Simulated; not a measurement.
A junction of ZnS and CdS (wurtzite type) with the (10-10) plane, the lattice of ZnS, plain interfaces has a valence offset of +0.42 eV and a conduction offset of -0.98 eV (CdS less ZnS; cell of 4/4 layers).

Plane-wave PAW runs of the program at 420 eV without spin–orbit coupling: superlattices relaxed at PBE give the line-up of the potential, and HSE06 the edges of the strained bulks, on coarser meshes and at the points of PBE's edges. Conduction edges are the lowest valleys, and lattices are PBE's, which mostly lie over measured ones. Materials are held in the type named, stable or not.

The pair is picked from cases where an offset moves by 0.05 eV or more; larger jumps than 0.2 eV per 1 % of strain, or 0.6 eV, are left out as doubtful line-ups.

### Question
How do they change on going to the (11-20) plane (cell of 7/7 layers)?

### Answer
The valence offset moves by -0.31 eV to +0.11 eV, and the conduction offset moves by -0.09 eV to -1.07 eV.
